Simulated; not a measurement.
TaN: N → As

The reference is TaN (space group P6/mmm, No. 191; a = 5.202 Å, c = 2.906 Å).

It is then changed as follows: As takes the place of N on all its sites, then cell and atoms are relaxed.

The values are results of PBEsol (PAW, spin-orbit coupling left out), not measurements. Settings: 10×10×11 k-points, 0.05 eV Fermi–Dirac smearing, for the changed cell.

| quantity | base | changed | shift |
|---|---|---|---|
| density | 14.26 g/cm³ | 11.64 g/cm³ | -2.62 g/cm³ |
| c/a ratio | 0.559 | 0.747 | +0.188 |
| space group | P6/mmm (No. 191) | P6/mmm (No. 191) | – |
| shortest interatomic distance | 2.090 Å | 2.611 Å | +0.521 Å |
| band gap | zero | zero | – |

Whether these cells are dynamically stable was not tested. As relaxed here, TaAs is a hypothetical phase, not in the database extracts checked. The final runs are not spin-polarised. TaAs changed shape or symmetry markedly on relaxing and may have left the parent's structure type. TaAs has a high density of states at the Fermi level and may be magnetic at this level. This is not the structure that TaN has at room temperature and ambient pressure.
